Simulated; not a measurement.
Consider C in the diamond structure (space group Fd-3m, No. 227; a = 3.572 Å). Axes: x, y, z lie along the cube axes.

Method: PBE, no spin-orbit coupling.

Before the change:

The valley order comes out as a point along ⟨100⟩, about 1.2 Å⁻¹ from Γ 4.13 eV. The smallest direct gap comes out as 5.58 eV. The shortest interatomic distance is 1.547 Å.

Now apply this change: a pure shear with ε_xy = ε_yx = 0.0029, atoms relaxed at fixed cell.

Q: Predict the new stress, valley order, smallest direct gap, shortest interatomic distance and energy relative to the base.

A: The stress (xx, yy, zz, yz, xz, xy; compression positive) is (0.03, 0.03, 0.00, 0.00, 0.00, -3.23) GPa; the valley order (the lowest conduction-band minima on the path, energy above the VBM, named in the base's zone) goes from a point along ⟨100⟩, about 1.2 Å⁻¹ from Γ 4.13 eV to a point along [001], about 1.3 Å⁻¹ from Γ 4.12 eV; a point along [100], about 1.2 Å⁻¹ from Γ 4.12 eV; the smallest direct gap falls by 0.09 eV (5.58 eV → 5.49 eV); the shortest interatomic distance drops by 0.003 Å, from 1.547 Å to 1.544 Å; the energy goes up by 0.3 meV/atom.

The cells carry an imposed strain or load. No phonon test of stability was made.
